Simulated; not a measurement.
Checking a run of the program on a (100) slab of CsI (cut from a parent of space group no. 221; 4 atoms in the cell). The aim is a self-consistent single point with DFT, LDA (PW92), plane waves, PAW files made with PBE.

Cell that was meant: a = 4.7385 Å, b = 4.7385 Å, c = 18.9978 Å, α = 90.00°, β = 90.00°, γ = 90.00°.

Part of the input:

Input:
```yaml
hamiltonian:
  xc: lda
  pseudopotentials: { paw: { folder: ./paw }, kind: paw }
efield:
  axis: 1
  dipole_correction: true
scf:
  occupations: { method: cold, width: 0.1 }
output:
  forces: true
  eigenvalues: true
```

Log, with long lists cut:

```
WARN basis.ecutwfc = 420 eV, the default
WARN dft: RAYON_NUM_THREADS=1 ignored (pool sized by the plan → 1); use --threads N
   [... lines left out ...]
PAW frozen core: I, regenerated for the run's functional, and the local potential with it
Initial density: superposition of atomic densities (neutral atoms: chi_scale 0, normalization atom)
Initial wavefunctions: pseudopotential atomic-orbital guess
Eigensolver: davidson
Functional: x = slater, c = lda
SCF iter   1: F=—  HF=-25727.225439 eV  |F-HF|=—  |Δ(HF+E_count)|=         —  Δρ=8.36e-3  dr2=4.53e0  ethr=3.10e-3  p=-0.937 e·Å  D=-3.98e-1 V/Å  ΔV_dip=1.88 eV  dr2_dipole=8.77e-2  V_vac-E_F(+/−)=2.24/1.30 eV  ⟨swp⟩=15.2  Hψ=1805  notcnv=0
all-band conjugate gradients solve this SCF's bands
efield: sawtooth ramp at fractional position 0.7000 (placed from the atoms, in the widest stretch of the axis that holds none …
   [... lines left out ...]
WARN: efield: at this solve's end the planar-averaged density reaches 3.49e-1 e/Å³ inside the ramp window [0.4890, 0.0110] (bound 1e-5 e/Å³) …
SCF 1 converged in 14 iterations: F = -25725.561484 eV  dr2 = 2.64e-8
the forces of this run sum to 9.269e0 eV/Å along one axis, over √4 times 1.000e-2 eV/Å (the walk's relax.f_tol, or that key's default on a run that moves no …
Stability not checked (fill_not_monotonic)
Free energy (F): -25725.561484 eV
Internal energy: -25725.552926 eV  (E = F + TS)
E sigma→0 (E₀):  -25725.558631 eV
Entropy (-TS):   -0.008558 eV (-2.139 meV/atom)
Fermi energy:    0.348577 eV
   [... lines left out ...]
Levels:          The Fermi level and band energies are counted from a zero that moves with the ramp; work functions are not
   [... lines left out ...]
--- Forces (eV/Å), atoms counted from 1 ---
  atom   1  Cs     2.31344491     0.00000000    -0.71149887
  atom   2  Cs     2.29934876     0.00000000    -0.65590023
  atom   3  I      2.33057874     0.00000000     0.72274445
  atom   4  I      2.32578394     0.00000000     0.64465786
```

Can these results be used? Check the input.

The run is not sound. The fault is a dipole correction along a periodic direction. The correction puts a jump of the potential into the vacuum, so its axis must be the surface normal. To fix it, set the axis across the vacuum. The run converged in 14 iterations without an error; against the sound input the free energy goes up by 83.6 meV/atom and the largest force goes from 0.739 to 2.440 eV/Å.

The input it was made from, called sound here because it lacks this fault, has no dipole correction at all (for this polar slab, a correction along c is the better fix):
```diff
-efield:
-  axis: 1
-  dipole_correction: true
+  stress: true
```

With that input, the run converged in 16 iterations: free energy E − TS (on the zero of these files) -25725.8960 eV; Fermi level (on the code's own zero) 0.27 eV; pressure averaged over the cell with its vacuum -1.01 GPa; largest force (vector length) 0.739 eV/Å (DFT, LDA (PW92), plane waves, PAW files made with PBE).

On the sound input: the starting cell comes from a database of computed structures (which also holds hypothetical and non-ambient phases and stackings), without a prior relaxation at this level. The slab is cut from that crystal, and its faces are unrelaxed. It is polar, with Cs on one face and I on the other, so without a dipole correction along c its energy, forces and levels still hold a spurious field between periodic images. Its lattice was rescaled in the plane by a random factor within 2.5 % of one. Spin polarisation is off, though cut faces can carry moments; the slab shows no gap.
